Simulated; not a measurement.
PbTe, response to strain

Consider PbTe in the rock salt structure (space group Fm-3m, No. 225; a = 6.569 Å). Axes: x, y, z lie along the cube axes.

Strains are applied to the cell and any free atomic positions relax; under biaxial strain the out-of-plane vector relaxes too.

Level of theory: PBE (PAW; 420 eV plane waves; spin-orbit coupling left out).

Notes on the quantities. energy relative to the base: free energy F.

```csv
variant,volume per atom,band gap,energy relative to the base
base,35.44 Å³,0.83 eV,0 meV/atom
"biaxial strain −2.50 %, plane normal [111], relaxed out of plane",34.55 Å³,0.42 eV,+8.2 meV/atom
"biaxial strain −2.08 %, plane normal [111], relaxed out of plane",34.69 Å³,0.50 eV,+5.6 meV/atom
"biaxial strain −1.67 %, plane normal [111], relaxed out of plane",34.84 Å³,0.58 eV,+3.6 meV/atom
"biaxial strain −0.83 %, plane normal [111], relaxed out of plane",35.14 Å³,0.71 eV,+0.9 meV/atom
"biaxial strain −0.42 %, plane normal [111], relaxed out of plane",35.28 Å³,0.77 eV,+0.2 meV/atom
"biaxial strain +0.42 %, plane normal [111], relaxed out of plane",35.58 Å³,0.79 eV,+0.2 meV/atom
"biaxial strain +1.25 %, plane normal [111], relaxed out of plane",(withheld),(withheld),(withheld)
"biaxial strain +2.08 %, plane normal [111], relaxed out of plane",36.15 Å³,0.62 eV,+5.3 meV/atom
"biaxial strain +2.50 %, plane normal [111], relaxed out of plane",36.29 Å³,0.58 eV,+7.6 meV/atom
```

Task: Some entries are withheld; estimate them.

Result: 
- biaxial strain +1.25 %, plane normal [111], relaxed out of plane, volume per atom: 35.87 Å³
- biaxial strain +1.25 %, plane normal [111], relaxed out of plane, band gap: 0.70 eV
- biaxial strain +1.25 %, plane normal [111], relaxed out of plane, energy relative to the base: +1.9 meV/atom

Spin-orbit coupling, missing from the scalar runs, can matter with Pb and Te. Whether these cells are dynamically stable was not tested.
